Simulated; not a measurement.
Substrate model: Si(100) 2x1 dimer surface, one row of 4 dimers, 5 layers, bottom layer H-capped and fixed, every top atom capped by H; cell 7.7 x 15.3 Å; about 5 Å thick over the host's atoms, 24 atoms held; the lower dihydride is canted and the layers over it are shifted sideways by a few tenths of an Å, alike in all states. Computed with PBE-D3(BJ) (plane waves to 420 eV, PAW). k mesh 2 x 1 x 1. The slab states were run without spin polarisation. Slab thickness, cell and mesh are as stated and are not converged limits. No zero-point or entropy terms are included. Each state was relaxed from one prepared geometry.

End state of this step: the surface fragment of SiH2Cl2 exchanges a second ligand with a neighbouring Si-H group. Atoms near the product:

| atom | x (Å) | y (Å) | z (Å) |
|---|---|---|---|
| Si(32) | 1.669 | 8.305 | 7.476 |
| Si(36) | 1.064 | 10.271 | 6.376 |
| H(61) | 0.206 | 9.023 | 9.279 |
| H(62) | 1.127 | 12.137 | 9.027 |
| H(63) | -3.042 | 12.142 | 9.031 |
| Si(a0) | 2.904 | 8.313 | 9.475 |
| Cl(a2) | -0.834 | 9.583 | 9.881 |
| H(a3) | 2.880 | 9.571 | 10.279 |
| H(a4) | 2.856 | 7.085 | 10.326 |

Problem. What energy does it take to move HCl into the gas, one a cell, with the surface relaxed behind it, and what are its closest contacts before it leaves?

Solution. 0.33 eV. Its closest contacts to the rest of the cell: H(61)...Si(32) 2.43 Å, H(61)...Si(a0) 2.80 Å, H(61)...H(a3) 2.91 Å.
